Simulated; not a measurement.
For CdS (Fm-3m, No. 225, 2 atoms in the cell; start mp-370; high-pressure phase), PBEsol (PAW) gives:

```
Quantity                  Result
------------------  ------------
lattice constant a       5.397 Å
bulk modulus B0         84.3 GPa
cohesive energy     2.84 eV/atom
band gap                 0.13 eV
```

Problem. What does r²SCAN (PAW) give for the same quantities?

Solution. 
- lattice constant a: 5.454 Å (rises by 1.1 %)
- bulk modulus: 82.5 GPa (falls by 2.1 %)
- cohesive energy: 2.74 eV/atom (drops by 0.10 eV/atom)
- band gap: 0.75 eV (increases by 0.62 eV)

Changes are worked out from the printed values.

Unless a cell is named, each level is at its own relaxed cell (PBEsol 19.65, r²SCAN 20.28 Å³/atom).

Levels without +SOC have no spin–orbit coupling; where heavier elements are present it shifts gaps, mostly down, and can invert bands. Density-functional gaps are differences of (generalised) Kohn–Sham levels.

Caveats: the bulk modulus is −V dP/dV from two relaxed cells at ±2 % in volume (PBEsol, r²SCAN); the relaxation could not lower the start's symmetry, so the cell can be a saddle point above a distorted one (PBEsol, r²SCAN). The program's density-functional and Hartree–Fock values are scalar-relativistic unless marked +SOC, with PAW data made under PBE.

A start named mp-… is a Materials Project structure, which need not be a measured phase.

The program is an electronic-structure code.
